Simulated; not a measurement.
## ZnS (P6_3mc): band-edge transport data

```
ZnS
1.0
    3.78211     0.00000     0.00000
   -1.89106     3.27541     0.00000
    0.00000     0.00000     6.20778
Zn S
2 2
Direct
  0.33333   0.66667   0.00041
  0.66667   0.33333   0.50041
  0.33333   0.66667   0.37459
  0.66667   0.33333   0.87459
```

These are PBEsol, rigid bands (plane waves, PAW, scalar-relativistic) values and carry that method's errors. Cell: cell and atoms relaxed with PBEsol.

```json
{
 "band_gap": "2.15 eV",
 "electron conductivity mass (300 K, dilute)": "0.192 (x), 0.192 (y), 0.166 (z) mₑ",
 "hole conductivity mass (300 K, dilute)": "0.94 (x), 0.94 (y), 1.47 (z) mₑ",
 "effective density of states N_c (300 K)": "1.9e18 cm⁻³",
 "effective density of states N_v (300 K)": "5.5e19 cm⁻³",
 "density_of_states_mass_electrons": "0.176 mₑ",
 "density_of_states_mass_holes": "1.69 mₑ",
 "Seebeck coefficient, n-type 1e19 cm⁻³, 300 K": "-106 μV/K",
 "Seebeck coefficient, p-type 1e19 cm⁻³, 300 K": "366 μV/K"
}
```

Rigid bands; masses and Seebeck coefficients take one relaxation time τ for all states and one kind of carrier; polarons and phonon drag are left out. Spin-orbit coupling is left out; where it splits the top of the valence band, N_v and the p-type Seebeck coefficient come out somewhat high without it.

ZnS (P6_3mc) is not the form stable at room temperature and pressure; it is a metastable, high-pressure, high- or low-temperature or hypothetical form.
